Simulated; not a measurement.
Start of a relaxation of bcc Mo (1 1 0) on Si0.875Ge0.125, ordered (0 0 1), Ga on 2 of 4 substrate sites at each interface (film strained to the substrate, started from cuts of the bulks and a machine-learned relaxation; slabs Ga4Si30Ge2 and Mo45, which can lie off the formulas), prepared with a machine-learned potential:

```yaml
crystal:
  lattice:
    - [7.77866, 0.00000, 0.03532]
    - [0.00000, 7.77866, -0.01281]
    - [0.11998, 1.89759, 22.98575]
  atoms:
    - { symbol: Ga, position: [0.40488, 0.51936, 0.06898] }
    - { symbol: Ga, position: [0.07441, 0.22140, 0.07012] }
    - { symbol: Si, position: [0.41520, 0.92898, 0.06081] }
    - { symbol: Si, position: [0.05888, 0.56421, 0.05476] }
    - { symbol: Ge, position: [0.51075, 0.47554, 0.26931] }
    - { symbol: Ge, position: [0.00642, 0.97290, 0.27258] }
    - { symbol: Si, position: [0.51441, 0.96582, 0.26858] }
    - { symbol: Si, position: [0.00665, 0.47487, 0.27102] }
    - { symbol: Si, position: [0.50152, 0.19848, 0.09528] }
    - { symbol: Si, position: [0.06357, 0.88978, 0.06122] }
    - { symbol: Si, position: [0.68080, 0.74382, 0.05853] }
    - { symbol: Si, position: [0.75904, 0.35525, 0.05423] }
    - { symbol: Si, position: [0.75501, 0.24217, 0.15292] }
    - { symbol: Si, position: [0.24376, 0.77049, 0.14465] }
    - { symbol: Si, position: [0.26392, 0.24737, 0.15548] }
    - { symbol: Si, position: [0.81263, 0.74239, 0.14955] }
    - { symbol: Si, position: [0.76402, 0.97727, 0.20776] }
    - { symbol: Si, position: [0.25284, 0.49839, 0.20790] }
    - { symbol: Si, position: [0.26141, 0.98263, 0.21268] }
    - { symbol: Si, position: [0.76583, 0.48379, 0.20892] }
    - { symbol: Ga, position: [0.52827, 0.23859, 0.47368] }
    - { symbol: Ga, position: [0.07921, 0.72582, 0.47483] }
    - { symbol: Si, position: [0.40918, 0.92048, 0.48045] }
    - { symbol: Si, position: [0.04302, 0.36772, 0.48042] }
    - { symbol: Si, position: [0.50959, 0.20093, 0.32745] }
    - { symbol: Si, position: [0.00368, 0.70487, 0.33315] }
    - { symbol: Si, position: [0.52151, 0.71194, 0.33185] }
    - { symbol: Si, position: [0.00533, 0.21483, 0.33210] }
    - { symbol: Si, position: [0.75232, 0.17680, 0.39016] }
    - { symbol: Si, position: [0.26713, 0.71460, 0.38484] }
    - { symbol: Si, position: [0.25901, 0.20666, 0.38856] }
    - { symbol: Si, position: [0.75550, 0.70222, 0.39957] }
    - { symbol: Si, position: [0.73535, 0.93206, 0.46655] }
    - { symbol: Si, position: [0.31235, 0.46052, 0.44334] }
    - { symbol: Si, position: [0.07438, 0.05181, 0.48172] }
    - { symbol: Si, position: [0.74698, 0.48568, 0.48056] }
    - { symbol: Mo, position: [0.91127, 0.89913, 0.56494] }
    - { symbol: Mo, position: [0.58732, 0.01865, 0.56606] }
    - { symbol: Mo, position: [0.92403, 0.56448, 0.56766] }
    - { symbol: Mo, position: [0.58720, 0.69330, 0.55335] }
    - { symbol: Mo, position: [0.91225, 0.22960, 0.56757] }
    - { symbol: Mo, position: [0.24664, 0.80586, 0.56907] }
    - { symbol: Mo, position: [0.58655, 0.36183, 0.57362] }
    - { symbol: Mo, position: [0.25672, 0.47561, 0.55547] }
    - { symbol: Mo, position: [0.26214, 0.14474, 0.55901] }
    - { symbol: Mo, position: [0.75023, 0.10088, 0.67006] }
    - { symbol: Mo, position: [0.41313, 0.21978, 0.66735] }
    - { symbol: Mo, position: [0.74683, 0.76770, 0.66630] }
    - { symbol: Mo, position: [0.41758, 0.88355, 0.66633] }
    - { symbol: Mo, position: [0.75075, 0.43904, 0.66908] }
    - { symbol: Mo, position: [0.08385, 0.99530, 0.66748] }
    - { symbol: Mo, position: [0.41658, 0.55440, 0.66560] }
    - { symbol: Mo, position: [0.08487, 0.65865, 0.66803] }
    - { symbol: Mo, position: [0.08750, 0.32567, 0.66541] }
    - { symbol: Mo, position: [0.57858, 0.30245, 0.76985] }
    - { symbol: Mo, position: [0.24795, 0.41323, 0.76875] }
    - { symbol: Mo, position: [0.58023, 0.96907, 0.76932] }
    - { symbol: Mo, position: [0.24696, 0.07947, 0.76904] }
    - { symbol: Mo, position: [0.57993, 0.63469, 0.76894] }
    - { symbol: Mo, position: [0.91563, 0.19091, 0.76924] }
    - { symbol: Mo, position: [0.24839, 0.74620, 0.76939] }
    - { symbol: Mo, position: [0.91426, 0.85661, 0.76891] }
    - { symbol: Mo, position: [0.91604, 0.52191, 0.76930] }
    - { symbol: Mo, position: [0.41195, 0.49763, 0.87342] }
    - { symbol: Mo, position: [0.08326, 0.61240, 0.86978] }
    - { symbol: Mo, position: [0.40798, 0.16889, 0.87145] }
    - { symbol: Mo, position: [0.07843, 0.27465, 0.87107] }
    - { symbol: Mo, position: [0.41036, 0.83375, 0.87074] }
    - { symbol: Mo, position: [0.74107, 0.38001, 0.87115] }
    - { symbol: Mo, position: [0.07654, 0.94477, 0.87210] }
    - { symbol: Mo, position: [0.74619, 0.05464, 0.87168] }
    - { symbol: Mo, position: [0.74634, 0.71727, 0.86849] }
    - { symbol: Mo, position: [0.25119, 0.71450, 0.97745] }
    - { symbol: Mo, position: [0.90800, 0.79644, 0.97434] }
    - { symbol: Mo, position: [0.24283, 0.37842, 0.97569] }
    - { symbol: Mo, position: [0.91734, 0.46184, 0.96490] }
    - { symbol: Mo, position: [0.23128, 0.04556, 0.97510] }
    - { symbol: Mo, position: [0.58732, 0.57646, 0.97211] }
    - { symbol: Mo, position: [0.89995, 0.12974, 0.97948] }
    - { symbol: Mo, position: [0.55795, 0.23895, 0.98305] }
    - { symbol: Mo, position: [0.57982, 0.91905, 0.96582] }
```

Level of theory: PBE (plane waves to 420 eV, PAW). Spin–orbit coupling is left out; the runs are not spin-polarised. Its k-point mesh 4×4×1, Fermi–Dirac width 0.05 eV.

Held fixed: cell quantities a, b, gamma; free forces relaxed under 0.04 eV/Å.

Question: What does it relax into, and how much energy is released?

Answer: The energy falls by 4.530 eV, and the end has space group P1.

```yaml
crystal:
  lattice:
    - [7.77505, -0.00060, -0.23949]
    - [-0.00011, 7.77864, -0.02092]
    - [-0.69112, 1.87319, 22.73114]
  atoms:
    - { symbol: Ga, position: [0.44343, 0.60179, 0.07496] }
    - { symbol: Ga, position: [0.10015, 0.24039, 0.06502] }
    - { symbol: Si, position: [0.47380, 0.96039, 0.06157] }
    - { symbol: Si, position: [0.10150, 0.58667, 0.05729] }
    - { symbol: Ge, position: [0.51723, 0.49507, 0.27110] }
    - { symbol: Ge, position: [0.03527, 0.00190, 0.27403] }
    - { symbol: Si, position: [0.51199, 0.98346, 0.26332] }
    - { symbol: Si, position: [0.02195, 0.48887, 0.27965] }
    - { symbol: Si, position: [0.48322, 0.25578, 0.08672] }
    - { symbol: Si, position: [0.13043, 0.91197, 0.05412] }
    - { symbol: Si, position: [0.74756, 0.75259, 0.05774] }
    - { symbol: Si, position: [0.78996, 0.34892, 0.05459] }
    - { symbol: Si, position: [0.74102, 0.27862, 0.15358] }
    - { symbol: Si, position: [0.14211, 0.76255, 0.15179] }
    - { symbol: Si, position: [0.25727, 0.26814, 0.15522] }
    - { symbol: Si, position: [0.83594, 0.76577, 0.15821] }
    - { symbol: Si, position: [0.76848, 0.00726, 0.20990] }
    - { symbol: Si, position: [0.24589, 0.51082, 0.21174] }
    - { symbol: Si, position: [0.25586, 0.99388, 0.20523] }
    - { symbol: Si, position: [0.76996, 0.50915, 0.21464] }
    - { symbol: Ga, position: [0.66298, 0.16394, 0.47209] }
    - { symbol: Ga, position: [0.01682, 0.72190, 0.47225] }
    - { symbol: Si, position: [0.33030, 0.95109, 0.46994] }
    - { symbol: Si, position: [0.00951, 0.38192, 0.47761] }
    - { symbol: Si, position: [0.51929, 0.21233, 0.32599] }
    - { symbol: Si, position: [0.04850, 0.73214, 0.33850] }
    - { symbol: Si, position: [0.52927, 0.73692, 0.33080] }
    - { symbol: Si, position: [0.04046, 0.22996, 0.34018] }
    - { symbol: Si, position: [0.78393, 0.12344, 0.37865] }
    - { symbol: Si, position: [0.31572, 0.71522, 0.40231] }
    - { symbol: Si, position: [0.30395, 0.20583, 0.39847] }
    - { symbol: Si, position: [0.78599, 0.81589, 0.38192] }
    - { symbol: Si, position: [0.67937, 0.80730, 0.48114] }
    - { symbol: Si, position: [0.33622, 0.43958, 0.46418] }
    - { symbol: Si, position: [0.00726, 0.06033, 0.47936] }
    - { symbol: Si, position: [0.67347, 0.49324, 0.47627] }
    - { symbol: Mo, position: [0.87234, 0.89588, 0.56789] }
    - { symbol: Mo, position: [0.53340, 0.00113, 0.56403] }
    - { symbol: Mo, position: [0.87303, 0.56075, 0.56787] }
    - { symbol: Mo, position: [0.53739, 0.66641, 0.56947] }
    - { symbol: Mo, position: [0.87336, 0.22866, 0.56920] }
    - { symbol: Mo, position: [0.20981, 0.78531, 0.56905] }
    - { symbol: Mo, position: [0.53421, 0.33656, 0.56488] }
    - { symbol: Mo, position: [0.20881, 0.45316, 0.56705] }
    - { symbol: Mo, position: [0.20751, 0.11784, 0.56951] }
    - { symbol: Mo, position: [0.72102, 0.09262, 0.66731] }
    - { symbol: Mo, position: [0.39082, 0.20439, 0.66760] }
    - { symbol: Mo, position: [0.72137, 0.75906, 0.66773] }
    - { symbol: Mo, position: [0.38928, 0.87091, 0.66817] }
    - { symbol: Mo, position: [0.72274, 0.42570, 0.66784] }
    - { symbol: Mo, position: [0.05663, 0.98303, 0.66840] }
    - { symbol: Mo, position: [0.39002, 0.53689, 0.66832] }
    - { symbol: Mo, position: [0.05619, 0.64948, 0.66763] }
    - { symbol: Mo, position: [0.05605, 0.31580, 0.66812] }
    - { symbol: Mo, position: [0.57427, 0.29180, 0.76853] }
    - { symbol: Mo, position: [0.24004, 0.40415, 0.76833] }
    - { symbol: Mo, position: [0.57443, 0.95887, 0.76810] }
    - { symbol: Mo, position: [0.24039, 0.07103, 0.76819] }
    - { symbol: Mo, position: [0.57388, 0.62444, 0.76827] }
    - { symbol: Mo, position: [0.90667, 0.18092, 0.76852] }
    - { symbol: Mo, position: [0.24061, 0.73662, 0.76845] }
    - { symbol: Mo, position: [0.90685, 0.84769, 0.76822] }
    - { symbol: Mo, position: [0.90748, 0.51435, 0.76849] }
    - { symbol: Mo, position: [0.42548, 0.48976, 0.86983] }
    - { symbol: Mo, position: [0.09375, 0.60360, 0.86926] }
    - { symbol: Mo, position: [0.42371, 0.15846, 0.86752] }
    - { symbol: Mo, position: [0.09087, 0.26974, 0.86931] }
    - { symbol: Mo, position: [0.42614, 0.82431, 0.86743] }
    - { symbol: Mo, position: [0.75741, 0.37854, 0.86960] }
    - { symbol: Mo, position: [0.08923, 0.93677, 0.86827] }
    - { symbol: Mo, position: [0.75829, 0.04748, 0.86949] }
    - { symbol: Mo, position: [0.75793, 0.71088, 0.86879] }
    - { symbol: Mo, position: [0.27711, 0.69400, 0.96760] }
    - { symbol: Mo, position: [0.94295, 0.80181, 0.97042] }
    - { symbol: Mo, position: [0.28424, 0.36387, 0.97098] }
    - { symbol: Mo, position: [0.94758, 0.46573, 0.96728] }
    - { symbol: Mo, position: [0.27612, 0.03016, 0.96466] }
    - { symbol: Mo, position: [0.61543, 0.57853, 0.97061] }
    - { symbol: Mo, position: [0.93909, 0.13183, 0.97143] }
    - { symbol: Mo, position: [0.60210, 0.24070, 0.97411] }
    - { symbol: Mo, position: [0.60791, 0.91350, 0.96559] }
```
